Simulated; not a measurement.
The reference is GaN in the rock salt structure (space group Fm-3m, No. 225; a = 4.219 Å).

The values are results of PBEsol/PAW, without spin-orbit coupling, not measurements.

One change was made to it. Results:

The band gap goes from 0.54 eV to zero; the shortest interatomic distance goes up by 0.542 Å to 2.652 Å; the density drops by 0.96 g/cm³ (7.40 g/cm³ → 6.44 g/cm³).

Problem. Which change produced these results?
A. N → P
B. N → As
C. N → Sb

Solution. B, N → As. For comparison, the shortest interatomic distance in the other runs: N → P gives 2.545 Å; N → Sb gives 2.848 Å.

Stability against distortions was not tested. As relaxed here, GaAs, GaP and GaSb are hypothetical phases, not in the database extracts checked. The final runs are not spin-polarised. This is not the structure that GaN has at room temperature and ambient pressure.
